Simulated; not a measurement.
Levels about the gap of amorphous Hf₁₇O₃₆Al (54 atoms in a cell of 714 Å³, 8.46 g/cm³; zone centre alone, so wide bands show as single levels with stretches between that a denser mesh fills), at the geometry that PBE relaxed, where it gives 0.1 GPa on a denser mesh. The participation number counts the atoms over which a state spreads; weights are charges in smoothed Voronoi cells. The levels come from a single point, so bond lengths are those of that geometry. Method of the levels: PBE, scalar-relativistic without spin-orbit coupling. Sampling: the zone centre alone; Fermi-Dirac width 0.02 eV; collinear spin, started from a total moment of 1 μB (at the end a net moment of 1.0 μB). The usual formal charges leave 1 holes over, so the level spacing at the Fermi energy parts defect or band states and needn't be the band gap. In the spin-polarised cell the level spacing at the Fermi energy can part levels of unlike spin. At PBE the levels at both edges of the gap are localised (band-tail or defect states), and the nearest spread-out levels lie 4.4 eV apart at the zone centre.

It comes from a melt-quench run on a machine-learned potential (CHGNet), relaxed afterwards by DFT. O atoms were pushed apart under 1.9 Å during the dynamics, to hinder bonds among them. The hot cell started wider than the set density and was brought back towards it in steps. It is the lowest in DFT energy of 2 quenches. It is a model cell: composition and starting density were chosen by hand, and all elements were melted together. No dispersion term was used. Its density started from a set value of 8.68 and ended at 8.46 g/cm³. Cooling (nominally 300 K/ps over its main leg) ran many orders faster than in experiment, which tends to leave more defects and strain. One small periodic cell is one sample of the glass; other quenches scatter about these values. Volume and shape were free in the relaxation.

```csv
"E - E(highest filled), eV",filling,spin,participation number,largest on,weight O,weight Hf,weight Al
-0.26,filled,up,10.2,"O, 2 neighbours",0.95,0.05,0.00
-0.23,filled,dn,7.9,"O, 2 neighbours",0.96,0.04,0.00
-0.21,filled,dn,12.7,"O, 3 neighbours",0.96,0.04,0.00
-0.12,filled,up,10.4,"O, 3 neighbours",0.94,0.06,0.00
-0.10,filled,dn,10.1,"O, 3 neighbours",0.94,0.06,0.00
-0.01,filled,up,10.2,"O, 3 neighbours",0.94,0.05,0.00
0.00,filled,dn,10.5,"O, 3 neighbours",0.94,0.05,0.00
0.41,empty,dn,3.0,"O, 2 neighbours",0.96,0.04,0.00
4.18,empty,up,24.8,"Hf, 6 neighbours",0.50,0.49,0.01
4.19,empty,dn,24.9,"Hf, 6 neighbours",0.50,0.49,0.01
4.22,empty,up,15.6,"Hf, 7 neighbours",0.41,0.58,0.01
4.22,empty,dn,15.5,"Hf, 7 neighbours",0.41,0.58,0.01
4.34,empty,up,28.6,"Hf, 6 neighbours",0.40,0.59,0.01
4.35,empty,dn,29.2,"Hf, 6 neighbours",0.40,0.59,0.01
```

Most localised among these is the empty level at +0.41 eV, on a O atom, which has 2 neighbours (Hf 2.12 Å, Hf 2.23 Å).
